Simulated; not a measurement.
Subject: the energy change from cell B to cell A (net 2 H added, other atoms rearranged, in the same slab cell). Reaction: cell B + H2 (gas) → cell A. Negative: the products are lower in energy.

Cell A: a slab of HfO2 (P2₁/c) cut along (1 1 -1), 39 atoms, oblique cell of 7.33 × 6.78 Å (44.6 Å²), symmetry P1 within 0.02 Å, 10.0 Å thick under 16 Å of vacuum, in-plane vectors held at the crystal's; planes from bottom to top: O | Hf4O4 | O3 | Hf4O8 | O3 | Hf4O4 | O | H3, its two faces unlike (dipole correction applied); added, foreign or displaced atoms, above the top plane: H bound to 1 Hf at 2.07 Å; H bound to 1 Hf at 2.23 Å; H bound to 1 Hf at 2.14 Å; spin state with PBE: parallel moments, net moment 3.0 μB a cell, k-point mesh 4×4×1.
```
CELL_PARAMETERS angstrom
      7.33489     0.00000     0.00000
      2.99960     6.08400     0.00000
      0.00000     0.00000    25.77234
ATOMIC_POSITIONS crystal
  Hf 0.61153 0.17708 0.34530
  Hf 0.61327 0.63704 0.36484
  Hf 0.16619 0.12655 0.36644
  Hf 0.05610 0.68875 0.35529
  O  0.46800 0.00440 0.39399
  O  0.75978 0.80610 0.32750
  O  0.94444 0.44932 0.38608
  O  0.27017 0.34069 0.33128
  O  0.63065 0.42563 0.30965
  O  0.58494 0.36854 0.40684
  O  0.29913 0.77890 0.35165
  O  0.93384 0.04240 0.34845
  Hf 0.98460 0.46701 0.46760
  Hf 0.98981 0.94468 0.49558
  Hf 0.53349 0.42608 0.48580
  Hf 0.44349 0.98377 0.47741
  O  0.85014 0.30653 0.51582
  O  0.12581 0.10406 0.44700
  O  0.32323 0.75220 0.50797
  O  0.65182 0.65791 0.45568
  O  0.02517 0.73578 0.43240
  O  0.95153 0.67623 0.52981
  O  0.68011 0.06761 0.48698
  O  0.29548 0.34328 0.47642
  Hf 0.36507 0.77183 0.59629
  Hf 0.35781 0.24075 0.61871
  Hf 0.91864 0.72152 0.60779
  Hf 0.80984 0.28446 0.59796
  O  0.21909 0.60264 0.63488
  O  0.50739 0.40524 0.57010
  O  0.70235 0.06131 0.63073
  O  0.02890 0.96215 0.57727
  O  0.39459 0.03831 0.55694
  O  0.33432 0.98242 0.65344
  O  0.04327 0.36906 0.61228
  O  0.67640 0.63407 0.60968
  H  0.38334 0.15436 0.69649
  H  0.99941 0.70202 0.69186
  H  0.77316 0.21825 0.67731
```

Cell B: a slab of HfO2 (P2₁/c) cut along (1 1 -1), 37 atoms, oblique cell of 7.33 × 6.78 Å (44.6 Å²), symmetry P1 within 0.02 Å, 9.6 Å thick under 16 Å of vacuum, in-plane vectors held at the crystal's; planes from bottom to top: O | Hf4O4 | O3 | Hf4O8 | O3 | Hf4O4 | O | H, its two faces unlike (dipole correction applied); added, foreign or displaced atoms, above the top plane: H bound to 1 Hf at 2.12 Å; spin state with PBE: parallel moments, net moment 1.0 μB a cell, k-point mesh 4×4×1.
```xyz
37
Lattice="7.3349 0.0000 0.0000 2.9996 6.0840 0.0000 0.0000 0.0000 25.7723" Properties=species:S:1:pos:R:3 pbc="T T T"
Hf     4.9794     1.0539     8.9253
Hf     6.3674     3.8520     9.4258
Hf     1.5600     0.7445     9.4616
Hf     2.4363     4.1628     9.1699
O      3.4035     0.0019    10.1741
O      7.9497     4.8802     8.4610
O      8.2337     2.7088     9.9644
O      2.9627     2.0488     8.5557
O      5.8597     2.5659     8.0030
O      5.3599     2.2182    10.5115
O      4.4886     4.7141     9.0820
O      6.9368     0.2327     8.9979
Hf     8.5812     2.8186    12.0603
Hf    10.0628     5.7191    12.7803
Hf     5.1411     2.5755    12.5506
Hf     6.1675     5.9597    12.3317
O      7.1187     1.8478    13.3232
O      1.1902     0.6182    11.5387
O      4.5885     4.5552    13.0989
O      6.7226     3.9769    11.7654
O      2.3512     4.4449    11.1595
O      8.9664     4.0842    13.6799
O      5.1578     0.3840    12.5700
O      3.1561     2.0643    12.2959
Hf     4.9512     4.7009    15.4422
Hf     3.2846     1.4481    15.9762
Hf     8.8753     4.3708    15.6670
Hf     6.7579     1.7152    15.3870
O      3.3387     3.6809    16.3786
O      4.8994     2.4220    14.7135
O      5.4249     0.3364    16.3306
O      3.0732     5.8400    14.8673
O      2.9815     0.2169    14.3741
O      5.4083     5.9841    16.8631
O      1.3627     2.2256    15.8586
O      6.8193     3.8219    15.7768
H      4.6767     1.2251    17.5536
```

Reference: an isolated H2 molecule (singlet) in a box of 11 × 11 × 13 Å.

Computed with an electronic-structure code (plane waves, PAW), the program's default PAW set, cutoff 420 eV. The structures are at rest with PBE, within the held lattices; other levels are single points on them. HSE06 runs on coarser k-point meshes, mended by the PBE difference between the two meshes. Neutral cells; Fermi-Dirac smearing of at most 0.05 eV in the solids, energies taken to zero width. The lattices are those relaxed with PBE, so at other levels the solids can be strained, which adds to the spread. Larger cells are relaxed from a start prepared with the learned potential CHGNet, on a coarser mesh till forces fall under 0.03 eV/Å, which some starts already meet. A dispersion term (D3(BJ), or D4 for r2SCAN) was computed beside these levels and is taken off wherever the name lacks it. The PAW files were made for PBE and serve at the other functionals too. Space groups of crystals are read within 0.01 Å. No zero-point or thermal terms. The structures are the rest points that the relaxations reached, not proven lowest. Spin-orbit coupling is left out. Spin states are those reached from the starting moments, not proven ground states. Values are for these cell sizes.

Task: Predict the value from HSE06.

Result: 4.41 eV, for cell B + H2 (gas) → cell A.

Task: What do the other levels give, and how wide is the spread?

Result: 
```json
[
 {"Method": "PBE", "value (eV)": "4.29", "less HSE06": "-0.12"}
]
```

The levels shown span 0.12 eV, from PBE (4.29) to HSE06 (4.41).

The program is a code for electronic structure.
